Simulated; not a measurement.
A periodic model of liquid or glassy (it is in mid-quench) In₂₄O₃₄: The frame is taken from the quench, at a set temperature of 1812 K (mean kinetic temperature of the ramp that ends there 1893 K), run with the CHGNet potential and a short-range wall. O atoms were pushed apart under 1.9 Å during the dynamics, to hinder bonds among them. The volume is set by the preparation, not predicted. It is a model cell: composition and starting density were chosen by hand, and all elements were melted together. Formal charges leave 4 electrons over. Levels lie close to the Fermi energy in this frame, and no moments were tried. The stretch lasted under a few ps.

```
In12O17
1.0
    9.27096     0.00000     0.00000
    0.00000     9.27096     0.00000
    0.00000     0.00000     9.27096
In O
24 34
Direct
  0.19981   0.27623   0.51666
  0.53542   0.46887   0.21712
  0.50204   0.72064   0.91030
  0.82019   0.53085   0.98439
  0.65837   0.03403   0.76892
  0.18990   0.56625   0.07593
  0.81113   0.40646   0.63585
  0.31254   0.97165   0.68655
  0.46056   0.92305   0.32908
  0.97328   0.06159   0.27226
  0.19662   0.91029   0.03148
  0.63380   0.12275   0.09186
  0.94003   0.44615   0.31237
  0.54556   0.23365   0.43170
  0.46700   0.33460   0.84424
  0.41795   0.55998   0.53713
  0.89190   0.73057   0.66155
  0.96905   0.01012   0.61742
  0.81747   0.84145   0.04734
  0.28114   0.25372   0.14015
  0.16376   0.57488   0.78387
  0.94446   0.23333   0.96214
  0.16637   0.71068   0.39174
  0.72757   0.75251   0.35467
  0.37144   0.37675   0.39708
  0.90765   0.28586   0.46146
  0.42999   0.55230   0.77311
  0.15596   0.49373   0.56167
  0.65960   0.29313   0.25417
  0.28360   0.36299   0.93604
  0.23013   0.84974   0.23884
  0.08234   0.81686   0.57483
  0.61035   0.90765   0.96567
  0.58359   0.39352   0.57989
  0.84247   0.12193   0.09901
  0.62797   0.40609   0.98628
  0.53453   0.63792   0.37634
  0.40293   0.59051   0.08538
  0.85092   0.59349   0.45342
  0.32622   0.84757   0.86218
  0.13666   0.12657   0.69712
  0.14130   0.51905   0.30413
  0.66107   0.99027   0.31868
  0.91287   0.90759   0.81939
  0.98504   0.42577   0.06283
  0.42522   0.10795   0.16662
  0.13931   0.11773   0.99749
  0.36499   0.78561   0.53031
  0.78734   0.22243   0.79320
  0.73269   0.57763   0.20883
  0.12641   0.19996   0.29185
  0.37194   0.07601   0.49060
  0.43562   0.13824   0.81119
  0.95100   0.50841   0.77980
  0.04125   0.71412   0.97399
  0.95963   0.84419   0.25841
  0.72277   0.63700   0.82140
  0.75957   0.87979   0.61249
```

These are PBE, scalar-relativistic without spin-orbit coupling (plane waves to 420 eV, PAW) values and carry that method's errors. Sampling: one k-point at (1/4, 1/4, 1/4); Fermi-Dirac width 0.1 eV; no spin polarisation. One k-point is coarse where levels lie close to the Fermi energy, as here: forces can move by some tenths of an eV/Å on a denser mesh.

Question: What static pressure (without the ions' kinetic part) does the frame have on this sampling and cutoff?

Answer: 10.26 GPa

Question: Predict the force on each atom.

Answer: 
| atom | Fx | Fy | Fz |
|---|---|---|---|
| In1 | -1.12 | -1.06 | -0.58 |
| In2 | 0.14 | 1.41 | -1.10 |
| In3 | 0.85 | -2.58 | -0.39 |
| In4 | -2.28 | 1.38 | -0.41 |
| In5 | 0.43 | -0.76 | -0.67 |
| In6 | -1.31 | -0.52 | 0.99 |
| In7 | -0.81 | -0.63 | -0.73 |
| In8 | -0.25 | 0.57 | -1.65 |
| In9 | -4.63 | -1.20 | 0.98 |
| In10 | -1.28 | -0.84 | 1.58 |
| In11 | -1.12 | -0.43 | -0.74 |
| In12 | -2.67 | 1.03 | 1.06 |
| In13 | -2.07 | -0.94 | -0.87 |
| In14 | 0.08 | -1.71 | 1.04 |
| In15 | 3.58 | 4.43 | -1.27 |
| In16 | -0.08 | -0.26 | 2.21 |
| In17 | 0.46 | -4.47 | 2.62 |
| In18 | -0.96 | 1.54 | -0.09 |
| In19 | 2.13 | -0.22 | -1.35 |
| In20 | -2.58 | 0.92 | -1.09 |
| In21 | 1.26 | -0.44 | -1.39 |
| In22 | 2.93 | 0.24 | -4.15 |
| In23 | -0.63 | 1.83 | 2.46 |
| In24 | 1.11 | 0.65 | 0.55 |
| O25 | 0.00 | -0.38 | -1.24 |
| O26 | 0.10 | -0.67 | 0.94 |
| O27 | -1.52 | 0.54 | -1.06 |
| O28 | 1.28 | 0.76 | 1.75 |
| O29 | 0.29 | -0.85 | 0.38 |
| O30 | -3.83 | 1.10 | 2.49 |
| O31 | 2.55 | 0.95 | -0.33 |
| O32 | 0.24 | -0.30 | 0.09 |
| O33 | 0.70 | 1.41 | 0.56 |
| O34 | 1.27 | -0.47 | 1.40 |
| O35 | 0.21 | -2.64 | 1.83 |
| O36 | -0.49 | -1.55 | 0.45 |
| O37 | 0.30 | 1.07 | -1.35 |
| O38 | 1.10 | 1.50 | -0.15 |
| O39 | 0.41 | 0.76 | 2.93 |
| O40 | -0.61 | -0.71 | 0.65 |
| O41 | 0.73 | 0.97 | -1.07 |
| O42 | 1.16 | -0.01 | -2.91 |
| O43 | 1.46 | -0.45 | -0.39 |
| O44 | -0.02 | 0.92 | 1.59 |
| O45 | 1.62 | -1.11 | 2.02 |
| O46 | 1.59 | -2.24 | 0.33 |
| O47 | -0.46 | 0.07 | 0.79 |
| O48 | -0.56 | 0.70 | -0.21 |
| O49 | 0.56 | 0.00 | -0.28 |
| O50 | 2.33 | 0.40 | -2.30 |
| O51 | 1.69 | 2.04 | 1.12 |
| O52 | 0.92 | 1.06 | -0.35 |
| O53 | 1.17 | -4.47 | -1.27 |
| O54 | -0.08 | -0.55 | -0.58 |
| O55 | 1.27 | 0.03 | 0.57 |
| O56 | -1.74 | -0.61 | -0.11 |
| O57 | -1.39 | 1.67 | -0.36 |
| O58 | -3.42 | 3.11 | -2.96 |
(forces in eV/Å)
